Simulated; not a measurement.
We look at the energy change on adding H to slab B from H2 (gas). Reaction: cell B + 1/2 H2 (gas) → cell A. A negative value means that the right-hand side lies lower.

Cell A: a sheet of composition Co3H laid out as a (0001) plane of Co (hcp, P6₃/mmc), 4 atoms, hexagonal cell of 2.49 Å (5.4 Å²), symmetry P3m1, 4.9 Å thick under 16 Å of vacuum, in-plane vectors held at the crystal's; planes from bottom to top: Co × 3 | H; added, foreign or displaced atoms, above the top plane: H bound to 3 Co at 1.70 Å; a model cell; against B it holds H more, on a cell with one atom a plane; spin state with PBE: parallel moments, net moment 4.6 μB a cell, k-point mesh 21×21×1.
```
Co3H
1.0
    2.49334     0.00000     0.00000
   -1.24667     2.15930     0.00000
    0.00000     0.00000    20.96927
Co H
3 1
Direct
  0.00000   0.00000   0.38393
  0.33333   0.66667   0.47726
  0.00000   0.00000   0.57362
  0.66667   0.33333   0.61640
```

Cell B: a sheet of composition Co3 laid out as a (0001) plane of Co (hcp, P6₃/mmc), 3 atoms, hexagonal cell of 2.49 Å (5.4 Å²), symmetry P-6m2, 4.0 Å thick under 16 Å of vacuum, in-plane vectors held at the crystal's; planes from bottom to top: Co × 3; all atoms within 0.5 Å of the crystal's sites, so no reconstruction; a model cell; spin state with PBE: parallel moments, net moment 5.1 μB a cell, k-point mesh 21×21×1.
```
Co
1.0
    2.49334     0.00000     0.00000
   -1.24667     2.15930     0.00000
    0.00000     0.00000    20.02887
Co
3
Cartesian
  0.00000   0.00000   8.03298
  0.00000   1.43953  10.01443
  0.00000   0.00000  11.99589
```

Reference: an isolated H2 molecule (singlet) in a box of 11 × 11 × 13 Å.

Plane-wave PAW calculations with the program, its PAW set soft_1, cutoff 420 eV. The structures are at rest with PBE, within the held lattices. Neutral cells; Fermi-Dirac smearing of at most 0.10 eV in the solids, energies taken to zero width. A dispersion term (D3(BJ), or D4 for r2SCAN) was computed beside these levels and is taken off wherever the name lacks it. Nuclei at rest; no vibrational terms. No search over spin orders was made beyond those shown. Values are for these cell sizes. Cell A has symmetry P3m1 and got no random move, so less symmetric positions, which may lie lower, weren't tried. Cell B has symmetry P-6m2 and got no random move, so less symmetric positions, which may lie lower, weren't tried.

**Question.** Give the value at the level PBE.

**Answer.** -0.51 eV, for cell B + 1/2 H2 (gas) → cell A.
